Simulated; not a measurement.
Step 1 of the relaxation of Cu vacancy + In on the Cu site in fcc Cu, charge 0: positions (Å) and forces (eV/Å). Calculation: PBE, PAW (plane waves to 420 eV). 6×6×6 shifted k-points, no spin polarisation. The relaxation began from host sites. No random moves were made, so the site's symmetry is held.

```
31
Lattice="7.2600 0.0000 0.0000 0.0000 7.2600 0.0000 0.0000 0.0000 7.2600" Properties=species:S:1:pos:R:3:forces:R:3 pbc="T T T"
In     0.0000     1.8150     1.8150    0.0000   -0.7598   -0.7598
Cu     1.8150     0.0000     1.8150    0.4031   -0.5359   -0.1351
Cu     1.8150     1.8150     0.0000    0.4031   -0.1351   -0.5359
Cu     0.0000     0.0000     3.6300    0.0000   -0.5558    0.5186
Cu     0.0000     1.8150     5.4450    0.0000   -0.1354    0.1320
Cu     1.8150     0.0000     5.4450   -0.1107   -0.0246    0.1275
Cu     1.8150     1.8150     3.6300    0.5452   -0.0055    0.5720
Cu     0.0000     3.6300     0.0000    0.0000    0.5186   -0.5558
Cu     0.0000     5.4450     1.8150    0.0000    0.1320   -0.1354
Cu     1.8150     3.6300     1.8150    0.5452    0.5720   -0.0055
Cu     1.8150     5.4450     0.0000   -0.1107    0.1275   -0.0246
Cu     0.0000     3.6300     3.6300    0.0000    0.5662    0.5662
Cu     0.0000     5.4450     5.4450    0.0000    0.1342    0.1342
Cu     1.8150     3.6300     5.4450    0.0051    0.0295    0.0204
Cu     1.8150     5.4450     3.6300    0.0051    0.0204    0.0295
Cu     3.6300     0.0000     0.0000    0.0000   -0.0241   -0.0241
Cu     3.6300     1.8150     1.8150    0.0000   -0.0172   -0.0172
Cu     5.4450     0.0000     1.8150   -0.4031   -0.5359   -0.1351
Cu     5.4450     1.8150     0.0000   -0.4031   -0.1351   -0.5359
Cu     3.6300     0.0000     3.6300    0.0000   -0.0260    0.0250
Cu     3.6300     1.8150     5.4450    0.0000   -0.0237    0.0266
Cu     5.4450     0.0000     5.4450    0.1107   -0.0246    0.1275
Cu     5.4450     1.8150     3.6300   -0.5452   -0.0055    0.5720
Cu     3.6300     3.6300     0.0000    0.0000    0.0250   -0.0260
Cu     3.6300     5.4450     1.8150    0.0000    0.0266   -0.0237
Cu     5.4450     3.6300     1.8150   -0.5452    0.5720   -0.0055
Cu     5.4450     5.4450     0.0000    0.1107    0.1275   -0.0246
Cu     3.6300     3.6300     3.6300    0.0000    0.0173    0.0173
Cu     3.6300     5.4450     5.4450    0.0000    0.0257    0.0257
Cu     5.4450     3.6300     5.4450   -0.0051    0.0295    0.0204
Cu     5.4450     5.4450     3.6300   -0.0051    0.0204    0.0295
```

The cell's energy here lies 0.40 eV above the relaxed end, reached after 5 steps.
